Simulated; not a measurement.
MoS2 (P6₃/mmc, No. 194, 6 atoms in the cell; start mp-1018809), treated with dielectric-dependent PBEsol hybrid (plane waves, PAW).

Run with plane-wave cutoff 460 eV, 9×9×2 k mesh (along the axes of the cell as run), Fermi–Dirac smearing 0.01 eV, no spin polarisation, exact-exchange fraction 0.089 as found, scalar-relativistic PAW data made under PBE.

Cell (relaxed with PBEsol):

MoS₂ has the hexagonal space group P6₃/mmc (No. 194), Pearson symbol hP6. Lattice parameters: a = b = 3.143 Å, c = 13.036 Å, α = β = 90.00°, γ = 120.00°. Mo on 2b is surrounded by 6 S at 2.392 Å (trigonal prismatic). S on 4f is surrounded by 3 Mo at 2.392 Å (trigonal pyramidal). (Neighbours: up to the widest gap in distance over summed covalent radii, below 1.35, at either atom; cation-cation and far metal-metal contacts left out.)

Question: Give the computed band gap, smallest direct gap on the k points sampled and Γ–Γ gap.

Answer: 
- band gap: 1.62 eV
- smallest direct gap on the k points sampled: 2.20 eV
- Γ–Γ gap: 2.87 eV

Note: cell and atoms aren't relaxed at this level (largest force component 0.15 eV/Å, pressure -1.1 GPa); the cell has widely spaced layers and the level no dispersion term, so their spacing and the moduli can rest on weak binding.

Spin–orbit coupling is not included.

Computed values are for the static lattice.

The layers are stacked with Mo directly above Mo. This isn't the stacking of natural 2H molybdenite, which has the same space group but Mo above S, so the gaps aren't those of molybdenite.

The program is a quantum-chemistry and plane-wave code.
